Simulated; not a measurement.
**MgO: pressure series**

Take MgO in the rock salt structure (space group Fm-3m, No. 225; a = 4.2539 Å) as the base.

Cell and atoms are relaxed at each pressure.

The values are results of PBE/PAW, scalar-relativistic without spin-orbit coupling, not measurements.

Notes on the quantities. enthalpy: H = E + PV relative to the base's energy; hole mass: degenerate bands, along [100].

```tsv
case	lattice parameter a	enthalpy	hole mass
base	4.254 Å	–	0.38, 2.2, 2.2 mₑ (at Γ)
pressure −2 GPa	4.273 Å	-0.12 eV/atom	–
pressure −1 GPa	4.263 Å	-0.06 eV/atom	0.38, 2.2, 2.2 mₑ (at Γ)
pressure 0.3 GPa	4.251 Å	+0.02 eV/atom	0.38, 2.2, 2.2 mₑ (at Γ)
pressure 0.7 GPa	4.247 Å	+0.04 eV/atom	0.38, 2.1, 2.1 mₑ (at Γ)
pressure 1.5 GPa	4.240 Å	+0.09 eV/atom	0.39, 2.1, 2.1 mₑ (at Γ)
pressure 3 GPa	4.226 Å	+0.18 eV/atom	0.39, 2.1, 2.1 mₑ (at Γ)
pressure 5 GPa	4.209 Å	+0.30 eV/atom	0.39, 2.1, 2.1 mₑ (at Γ)
pressure 7.5 GPa	4.189 Å	+0.44 eV/atom	0.40, 2.1, 2.1 mₑ (at Γ)
pressure 10 GPa	4.170 Å	+0.58 eV/atom	0.40, 2.1, 2.1 mₑ (at Γ)
```

The levels and masses belong to the bands next to the band gap. Load acts through the strain it causes; cell and atoms are relaxed under it. Effective masses come from finite differences of ±0.01 Å⁻¹. No phonon test of stability was made. No other phases were tried under pressure. The base started in Pnma and relaxed to Fm-3m at this level.
